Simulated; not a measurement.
Step 4 of a relaxation of a melt-quenched model of amorphous Al$_{28}$O$_{45}$W. It is a model cell: composition and starting density were chosen by hand, and all elements were melted together.

```
Al28WO45
1.0
    9.31161     0.12838     0.15282
    0.12838     9.53947    -0.03825
    0.15282    -0.03825     9.19612
Al O W
28 45 1
Direct
  0.84035   0.33820   0.84571
  0.93504   0.73959   0.47747
  0.15411   0.84098   0.66985
  0.24410   0.54748   0.15756
  0.47510   0.34003   0.96979
  0.48112   0.42926   0.32839
  0.39197   0.46592   0.64374
  0.63494   0.21513   0.52868
  0.77128   0.69796   0.79085
  0.42313   0.02327   0.34203
  0.88956   0.43478   0.38056
  0.04831   0.51089   0.69202
  0.71744   0.43833   0.08596
  0.07273   0.16020   0.73353
  0.67673   0.68599   0.23630
  0.07468   0.36103   0.01627
  0.47741   0.79908   0.63303
  0.15207   0.88303   0.25676
  0.67367   0.92784   0.03167
  0.98295   0.03074   0.09400
  0.49259   0.62803   0.91670
  0.35536   0.69121   0.39673
  0.13938   0.70929   0.96538
  0.95547   0.15672   0.42512
  0.74214   0.96583   0.32439
  0.83892   0.97348   0.70177
  0.19723   0.32078   0.43164
  0.27955   0.16892   0.12880
  0.03698   0.32343   0.31981
  0.96666   0.55483   0.50452
  0.22357   0.71107   0.26391
  0.58336   0.68711   0.75792
  0.09766   0.18668   0.54181
  0.58137   0.95058   0.66403
  0.29390   0.47643   0.33343
  0.82742   0.03011   0.49986
  0.10493   0.16218   0.03710
  0.55190   0.19522   0.71206
  0.86317   0.16536   0.76298
  0.86242   0.52798   0.77942
  0.32772   0.87574   0.73904
  0.80127   0.29167   0.46517
  0.77864   0.51694   0.25546
  0.52128   0.61580   0.32436
  0.42644   0.16486   0.98656
  0.02033   0.02732   0.28648
  0.11229   0.68074   0.77274
  0.79235   0.86496   0.88838
  0.64963   0.62375   0.03655
  0.38005   0.64268   0.58148
  0.07818   0.55539   0.05767
  0.84045   0.78841   0.63686
  0.41089   0.86745   0.44939
  0.26653   0.36528   0.07264
  0.42180   0.46645   0.83339
  0.05180   0.34523   0.81308
  0.21269   0.42578   0.60079
  0.61126   0.86664   0.20594
  0.65960   0.36128   0.91215
  0.59203   0.09330   0.38258
  0.07477   0.86154   0.06757
  0.32631   0.66449   0.00927
  0.32987   0.20627   0.32982
  0.30314   0.98697   0.19997
  0.51227   0.37169   0.50962
  0.27299   0.13374   0.75576
  0.54421   0.37457   0.15525
  0.79444   0.03782   0.13142
  0.88411   0.34919   0.03932
  0.10571   0.82266   0.48379
  0.51051   0.93142   0.93980
  0.82037   0.78319   0.33386
  0.03688   0.97300   0.74160
  0.44523   0.05159   0.79468
```

Calculation: PBE, scalar-relativistic without spin-orbit coupling (plane waves to 420 eV, PAW). Sampling: the zone centre alone; Fermi-Dirac width 0.02 eV; no spin polarisation.

Give the forces on the atoms.


| atom | Fx | Fy | Fz |
|---|---|---|---|
| Al1 | -0.27 | 0.06 | -0.01 |
| Al2 | 0.09 | 0.02 | 0.03 |
| Al3 | -0.11 | 0.00 | 0.01 |
| Al4 | -0.10 | -0.14 | -0.17 |
| Al5 | -0.06 | -0.09 | -0.05 |
| Al6 | -0.05 | 0.06 | -0.08 |
| Al7 | -0.06 | 0.04 | 0.02 |
| Al8 | 0.02 | -0.05 | -0.03 |
| Al9 | 0.07 | -0.04 | -0.03 |
| Al10 | -0.17 | 0.12 | 0.07 |
| Al11 | 0.16 | -0.03 | 0.03 |
| Al12 | 0.04 | -0.02 | -0.04 |
| Al13 | 0.13 | 0.00 | -0.09 |
| Al14 | 0.42 | -0.03 | 0.00 |
| Al15 | 0.00 | -0.02 | 0.03 |
| Al16 | -0.04 | -0.02 | 0.01 |
| Al17 | -0.09 | -0.38 | -0.14 |
| Al18 | 0.08 | 0.08 | 0.08 |
| Al19 | 0.01 | -0.01 | -0.06 |
| Al20 | 0.10 | 0.11 | -0.04 |
| Al21 | -0.11 | 0.13 | 0.05 |
| Al22 | -0.11 | 0.02 | -0.04 |
| Al23 | -0.02 | -0.05 | -0.04 |
| Al24 | 0.12 | 0.02 | -0.03 |
| Al25 | -0.07 | 0.00 | 0.00 |
| Al26 | 0.19 | 0.04 | 0.12 |
| Al27 | 0.08 | 0.02 | -0.06 |
| Al28 | -0.05 | 0.07 | 0.10 |
| O29 | -0.09 | 0.06 | 0.03 |
| O30 | -0.01 | -0.03 | 0.02 |
| O31 | -0.01 | 0.01 | 0.00 |
| O32 | 0.02 | 0.11 | -0.02 |
| O33 | -0.13 | 0.00 | 0.04 |
| O34 | 0.10 | -0.03 | -0.10 |
| O35 | 0.08 | -0.09 | 0.15 |
| O36 | -0.05 | -0.02 | -0.03 |
| O37 | -0.04 | 0.00 | -0.01 |
| O38 | 0.09 | -0.05 | -0.07 |
| O39 | -0.10 | -0.02 | 0.02 |
| O40 | -0.10 | -0.10 | 0.07 |
| O41 | 0.29 | 0.15 | 0.04 |
| O42 | -0.09 | 0.03 | -0.03 |
| O43 | -0.09 | 0.02 | -0.04 |
| O44 | 0.10 | -0.05 | -0.01 |
| O45 | 0.01 | 0.02 | -0.24 |
| O46 | -0.02 | -0.02 | -0.02 |
| O47 | -0.01 | -0.02 | -0.02 |
| O48 | -0.07 | 0.09 | -0.02 |
| O49 | 0.00 | 0.02 | 0.05 |
| O50 | 0.10 | -0.03 | -0.02 |
| O51 | 0.00 | 0.01 | 0.02 |
| O52 | -0.04 | 0.00 | 0.01 |
| O53 | 0.03 | -0.02 | 0.03 |
| O54 | 0.13 | 0.02 | 0.11 |
| O55 | 0.00 | 0.02 | 0.00 |
| O56 | 0.11 | 0.04 | 0.04 |
| O57 | 0.00 | 0.00 | -0.03 |
| O58 | 0.02 | 0.03 | 0.07 |
| O59 | -0.02 | 0.08 | 0.12 |
| O60 | 0.15 | -0.02 | 0.00 |
| O61 | -0.09 | 0.01 | -0.02 |
| O62 | 0.06 | -0.06 | 0.03 |
| O63 | -0.04 | -0.12 | -0.04 |
| O64 | 0.02 | -0.05 | -0.07 |
| O65 | 0.08 | 0.04 | -0.09 |
| O66 | -0.37 | 0.14 | 0.04 |
| O67 | 0.06 | 0.03 | 0.07 |
| O68 | -0.03 | -0.03 | -0.04 |
| O69 | 0.05 | 0.00 | -0.01 |
| O70 | -0.10 | -0.02 | 0.01 |
| O71 | 0.14 | -0.08 | -0.04 |
| O72 | -0.07 | -0.03 | 0.01 |
| O73 | -0.04 | -0.02 | -0.03 |
| W74 | -0.25 | 0.06 | 0.39 |
(forces in eV/Å)
